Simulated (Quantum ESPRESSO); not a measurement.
**Worked example: self-consistent single point of IrW (Pmma, 4 atoms in the cell) in Quantum ESPRESSO**

Method: LDA (PZ), GBRV 1.5 ultrasoft (LDA) pseudopotentials (plane waves; Quantum ESPRESSO 7.5).

Input:

```fortran
&CONTROL
    calculation = 'scf'
    prefix = 'run'
    outdir = './out'
    pseudo_dir = './'
    tprnfor = .true.
    tstress = .true.
/
&SYSTEM
    ibrav = 8
    celldm(1) = 8.41306071
    celldm(2) = 0.6199460916
    celldm(3) = 1.0806379155
    nat = 4
    ntyp = 2
    ecutwfc = 40
    ecutrho = 320
    occupations = 'smearing'
    smearing = 'marzari-vanderbilt'
    degauss = 0.0147
/
&ELECTRONS
    conv_thr = 1.0e-11
/
ATOMIC_SPECIES
Ir   192.2170  ir_lda_v1.2.uspp.F.UPF
W    183.8400  w_lda_v1.2.uspp.F.UPF
ATOMIC_POSITIONS {crystal}
Ir    0.25000000    0.50000000    0.66700000
Ir    0.75000000    0.50000000    0.33300000
W     0.25000000    0.00000000    0.16700000
W     0.75000000    0.00000000    0.83300000
K_POINTS {automatic}
5 8 5  0 0 0
```

Output, abridged:

```
     G-vector sticks info
     --------------------
     sticks:   dense  smooth     PW     G-vecs:    dense   smooth      PW
     Sum        1115     553    169                38501    13593    2361

     bravais-lattice index     =            8
     lattice parameter (alat)  =       8.4131  a.u.
     unit-cell volume          =     398.9295 (a.u.)^3
     number of atoms/cell      =            4
     number of atomic types    =            2
     number of electrons       =        58.00
     number of Kohn-Sham states=           35
     kinetic-energy cutoff     =      40.0000  Ry
     charge density cutoff     =     320.0000  Ry
     scf convergence threshold =      1.0E-11
     mixing beta               =       0.7000
     number of iterations used =            8  plain     mixing
     Exchange-correlation= SLA  PZ   NOGX NOGC
                           (   1   1   0   0   0   0   0)

     crystal axes: (cart. coord. in units of alat)
               a(1) = (   1.000000   0.000000   0.000000 )
               a(2) = (   0.000000   0.619946   0.000000 )
               a(3) = (   0.000000   0.000000   1.080638 )

     reciprocal axes: (cart. coord. in units 2 pi/alat)
               b(1) = (  1.000000  0.000000  0.000000 )
               b(2) = (  0.000000  1.613043  0.000000 )
               b(3) = (  0.000000  0.000000  0.925379 )

     ./ir_lda_v1.2.uspp.F.UPF
     Pseudo is Ultrasoft + core correction, Zval = 15.0
     Using radial grid of  983 points,  7 beta functions with:
     Q(r) pseudized with  8 coefficients,  rinner =    1.400   1.400   1.400
                                                       1.400   1.400

     ./w_lda_v1.2.uspp.F.UPF
     Pseudo is Ultrasoft + core correction, Zval = 14.0
     Using radial grid of  923 points,  8 beta functions with:
     Q(r) pseudized with  6 coefficients,  rinner =    1.350   1.350   1.350
                                                       1.350   1.350   1.350
                                                       1.350

     atomic species   valence    mass     pseudopotential
     Ir               15.00   192.21700     Ir( 1.00)
     W                14.00   183.84000     W ( 1.00)

      8 Sym. Ops., with inversion, found ( 4 have fractional translation)

   Cartesian axes

     site n.     atom                  positions (alat units)
         1        Ir     tau(   1) = (   0.2500000   0.3099730   0.7207855  )
         2        Ir     tau(   2) = (   0.7500000   0.3099730   0.3598524  )
         3        W      tau(   3) = (   0.2500000   0.0000000   0.1804665  )
         4        W      tau(   4) = (   0.7500000   0.0000000   0.9001714  )

     number of k points=    45  Marzari-Vanderbilt smearing, width (Ry)=  0.0147
                       cart. coord. in units 2pi/alat
        k(    1) = (   0.0000000   0.0000000   0.0000000), wk =   0.0100000
        k(    2) = (   0.0000000   0.0000000   0.1850759), wk =   0.0200000
        k(    3) = (   0.0000000   0.0000000   0.3701517), wk =   0.0200000
   [... 42 lines left out ...]

     Dense  grid:    38501 G-vectors     FFT dimensions: (  48,  30,  54)

     Smooth grid:    13593 G-vectors     FFT dimensions: (  36,  24,  40)

     Initial potential from superposition of free atoms

     starting charge      56.7994, renormalised to      58.0000

     negative rho (up, down):  8.540E-01 0.000E+00

     Self-consistent Calculation

     iteration #  1     ecut=    40.00 Ry     beta= 0.70
     Davidson diagonalization with overlap
     ethr =  1.00E-02,  avg # of iterations =  2.0

     negative rho (up, down):  6.835E-01 0.000E+00

     total energy              =    -679.51877353 Ry
     estimated scf accuracy    <       4.48914172 Ry

     iteration #  2     ecut=    40.00 Ry     beta= 0.70
     Davidson diagonalization with overlap
     ethr =  7.74E-03,  avg # of iterations =  3.1

     negative rho (up, down):  7.380E-01 0.000E+00

     total energy              =    -679.82453542 Ry
     estimated scf accuracy    <      22.82254839 Ry

     iteration #  3     ecut=    40.00 Ry     beta= 0.70
     Davidson diagonalization with overlap
     ethr =  7.74E-03,  avg # of iterations =  3.0

     negative rho (up, down):  7.492E-01 0.000E+00

     total energy              =    -682.18372874 Ry
     estimated scf accuracy    <       0.47471510 Ry

   [... 10 blocks of this kind left out ...]

     iteration # 14     ecut=    40.00 Ry     beta= 0.70
     Davidson diagonalization with overlap
     ethr =  1.00E-13,  avg # of iterations =  4.4

     negative rho (up, down):  7.487E-01 0.000E+00

     total energy              =    -682.32139957 Ry
     estimated scf accuracy    <          6.9E-11 Ry

     iteration # 15     ecut=    40.00 Ry     beta= 0.70
     Davidson diagonalization with overlap
     ethr =  1.00E-13,  avg # of iterations =  1.8

     negative rho (up, down):  7.487E-01 0.000E+00

     End of self-consistent calculation

          k = 0.0000 0.0000 0.0000 (  1701 PWs)   bands (ev):

   -50.4919 -50.4334 -25.8834 -25.8011 -25.6929 -25.6419 -25.5891 -25.5546
   -14.9316 -14.8290 -14.5814 -14.3890 -14.2961 -14.2196  13.3545  16.4230
    16.9854  17.1890  17.7182  20.5724  20.6170  20.9223  20.9388  21.2102
    21.6344  21.9117  22.0410  22.2901  22.4759  23.0461  23.8777  26.2611
    26.4371  26.9145  27.5406

          k = 0.0000 0.0000 0.1851 (  1702 PWs)   bands (ev):

   -50.4919 -50.4335 -25.8821 -25.7976 -25.6912 -25.6431 -25.5887 -25.5549
   -14.9316 -14.8338 -14.5955 -14.3890 -14.2978 -14.2193  13.7511  16.7216
    16.9751  17.2339  17.9930  19.9706  20.7249  21.0972  21.1156  21.2103
    21.5349  21.8370  21.8632  22.1193  22.3281  22.6446  23.1007  26.3294
    26.4643  26.5620  26.8283

   [... 43 blocks of this kind left out ...]

     the Fermi energy is    23.4104 ev

!    total energy              =    -682.32139957 Ry
     estimated scf accuracy    <          2.5E-12 Ry
     smearing contrib. (-TS)   =       0.00081950 Ry
     internal energy E=F+TS    =    -682.32221906 Ry

     The total energy is F=E-TS. E is the sum of the following terms:
     one-electron contribution =     -42.03200014 Ry
     hartree contribution      =      66.50896432 Ry
     xc contribution           =    -182.75403529 Ry
     ewald contribution        =    -524.04514796 Ry

     convergence has been achieved in  15 iterations

     negative rho (up, down):  7.487E-01 0.000E+00

     Forces acting on atoms (cartesian axes, Ry/au):

     atom    1 type  1   force =     0.00000000    0.00000000    0.03528424
     atom    2 type  1   force =     0.00000000    0.00000000   -0.03528424
     atom    3 type  2   force =     0.00000000    0.00000000    0.01711241
     atom    4 type  2   force =     0.00000000    0.00000000   -0.01711241

     Total force =     0.055458     Total SCF correction =     0.000004

     negative rho (up, down):  7.487E-01 0.000E+00
          total   stress  (Ry/bohr**3)                   (kbar)     P=      -97.95
  -0.00075926   0.00000000   0.00000000         -111.69        0.00        0.00
   0.00000000  -0.00063314   0.00000000            0.00      -93.14        0.00
   0.00000000   0.00000000  -0.00060520            0.00        0.00      -89.03

   JOB DONE.
```

The run converged in 15 iterations.

The starting cell comes from a database of published, mostly measured structures (it also holds non-ambient and calculated ones), without a prior relaxation at this level. Spin polarisation is off. With a pressure of about -10 GPa the cell is away from its equilibrium volume at this level.

Cost on one core of a shared machine: roughly 2 min.
